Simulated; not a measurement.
Consider interstitial Li in Nb2O5 (C2/c), charge state +1. Level of theory: PBE, PAW (plane waves to 420 eV).

112-site cell at the relaxed PBE lattice, the Γ point alone, smearing 0.01 eV, spin-restricted, no finite-size correction. Static, classical nuclei. The charge state is imposed; whether it is stable for some Fermi level was not computed. Sites that were not tried may lie lower.

Barriers: single points on a 2×2×2 k-point mesh shifted by half a step at the bands' geometries.

The step: a direct jump of one Li atom. Atoms about the jump, Cartesian Å from the middle of the jump, before and after:

```csv
atom,x0,y0,z0,x1,y1,z1
Li1,-0.48,0.00,0.43,0.48,0.00,-0.43
O2,1.10,-0.84,1.27,1.09,-0.83,1.25
O3,-1.09,-0.83,-1.25,-1.10,-0.84,-1.27
O4,-0.02,1.86,-0.01,0.02,1.86,0.01
O5,1.80,-1.37,-1.44,1.77,-1.35,-1.37
O6,-1.77,-1.35,1.37,-1.80,-1.37,1.44
O7,0.68,0.79,-2.74,0.67,0.74,-2.66
O8,-0.67,0.74,2.66,-0.68,0.79,2.74
O9,0.00,-3.04,-0.01,0.00,-3.04,0.01
Nb10,1.82,-2.41,0.04,1.84,-2.47,0.07
O11,2.79,1.01,-0.64,2.75,1.01,-0.62
Nb12,-1.84,-2.47,-0.07,-1.82,-2.41,-0.04
O13,-2.75,1.01,0.62,-2.79,1.01,0.64
Nb14,-1.13,0.16,-2.79,-1.15,0.14,-2.82
Nb15,1.15,0.14,2.82,1.13,0.16,2.79
Nb16,1.80,2.55,0.03,1.85,2.62,0.05
Nb17,-1.85,2.62,-0.05,-1.80,2.55,-0.03
O18,2.12,1.68,2.10,2.12,1.69,2.12
O19,-2.12,1.69,-2.12,-2.12,1.68,-2.10
```

Predict the transition state.


```csv
atom,x,y,z
Li1,0.00,-0.04,-0.01
O2,1.10,-0.86,1.30
O3,-1.12,-0.86,-1.29
O4,-0.01,1.86,0.00
O5,1.76,-1.34,-1.37
O6,-1.78,-1.34,1.38
O7,0.66,0.77,-2.72
O8,-0.68,0.77,2.72
O9,-0.01,-3.03,0.00
Nb10,1.83,-2.45,0.06
O11,2.77,1.02,-0.62
Nb12,-1.84,-2.44,-0.06
O13,-2.79,1.02,0.62
Nb14,-1.15,0.15,-2.83
Nb15,1.13,0.16,2.83
Nb16,1.82,2.58,0.04
Nb17,-1.84,2.58,-0.04
O18,2.11,1.68,2.12
O19,-2.13,1.68,-2.12
```
It lies 0.081 eV above the start and 0.081 eV above the end. The saddle point's order was not checked, and it lies on a symmetry element of the cell, where a band can be held.
